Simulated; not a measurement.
Consider CaMnO₃ in the cubic perovskite structure (space group Pm-3m, No. 221; a = 3.719 Å; ferromagnetic; a cell from a computed database, its experimental status unchecked).

The values are results of PBEsol, no SOC, not measurements.

Before the change:

```
Property            Value
---------------  --------
Volume per atom  10.28 Å³
```

Now apply this change: the non-magnetic state is imposed and the cell is relaxed again.

**Question.** Estimate the effect on the volume per atom and energy relative to the base.

**Answer.** The volume per atom shrinks by 0.32 Å³ to 9.96 Å³; the energy grows by 0.13 eV/atom (to 0.01 eV only: unlike meshes or grids).

Other magnetic orders, which the real material may have, were not ruled out. Stability against distortions was not tested. No Hubbard U is applied, and correlation can decide whether such a compound is a metal. Spin-polarised in the final run: base; the other runs are not. Many cubic perovskites are stable only at high temperature; tilts and polar distortions were not tested.
